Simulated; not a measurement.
A constructed model of the (0001) surface of hcp Ru, a pseudomorphic layer of Re in the host's stacking (bottom of the slab: a bare face, its two planes held)

Level of theory: PBE (plane waves to 420 eV, PAW).

Slab: 7 atoms, 13.4 Å thick at the start with caps and adatoms (thin: gaps and levels are the slab's own); k 16x16x1, smearing 0.1 eV, dipole-corrected; 2 atoms held, the rest relaxed; held to the start's symmetry, so lower structures may exist; no spin, no spin-orbit, no U. In PBE it is, or lies within 0.01 eV a 1x1 cell of, the lowest of the 2 structures of its composition computed so far; subsurface sites and larger cells were not tried.

The work function of the top face is 5.24 eV and the energy released by relaxation is 0.82 eV, counted from a start with the Re layer about 0.5 Å further out than its relaxed height, so it measures that starting guess and is no property of the surface. The cost is about 4 core-minutes (a rough figure).
